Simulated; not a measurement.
Base system: BP in the zinc blende structure (space group F-43m, No. 216; a = 4.5483 Å). Axes: x, y, z lie along the cube axes.

(Cell as relaxed with PBE.)

Levels (PAW, earlier PAW set): PBE (420 eV, scalar-relativistic without spin-orbit coupling); r2SCAN (500 eV, spin-orbit coupling left out).

Each level relaxes its own structure.

```csv
base,PBE,r2SCAN
volume per atom,11.76 Å³,11.67 Å³
lattice parameter a,4.548 Å,4.536 Å
band gap,1.25 eV,1.41 eV
```

The change: a free-standing slab of 3 layers (6 atoms, 2 a layer) is cut normal to [110], with 15 Å of vacuum and the in-plane cell held at bulk.

```csv
quantity,PBE,r2SCAN
excess energy per area of both faces (slab less bulk energy over the cell's area: twice a surface energy) (uncertain by up to 0.07 J/m²),4.0 J/m²,4.3 J/m²
shortest interatomic distance,1.922 Å,1.918 Å
band gap,zero,zero
```

PBE's excess energy per area of both faces lies 0.3 J/m² below r2SCAN's; PBE's shortest interatomic distance lies 0.004 Å above r2SCAN's (0.2 %); the two agree on the band gap. Neither level is exact; r2SCAN is the comparison here, not a measurement.

The excess energy carries the mismatch between the slab's and the bulk's meshes. Whether these cells are dynamically stable was not tested. All final runs are without spin polarisation. The zero gap is that of the thin slab, not of bulk BP, and can change with the level of theory.
